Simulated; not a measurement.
Here is the system:

```
CELL_PARAMETERS angstrom
      0.07140     3.26553     3.26553
      3.26553     0.07140     3.26553
      3.26553     3.26553     0.07140
ATOMIC_POSITIONS crystal
  Te 0.00000 0.00000 0.00000
  Pb 0.50000 0.50000 0.50000
```

Method: PBEsol with spin-orbit coupling, rigid bands (plane waves, PAW). Condition of this run: uniaxial stress along [111] of -1 GPa (compression positive) (the target of the relaxation). How the cell was made: cell and atoms relaxed with PBEsol, then loaded as said.

Q: Is this a good metal at this level?

A: No. No gap is resolved, and few carriers conduct, as in a semimetal or a zero-gap semiconductor. N(E_F) = 0.021 states/eV a cell at 300 K and the Drude plasma energy along each Cartesian axis is 0.38 eV, far under that of a simple or noble metal.
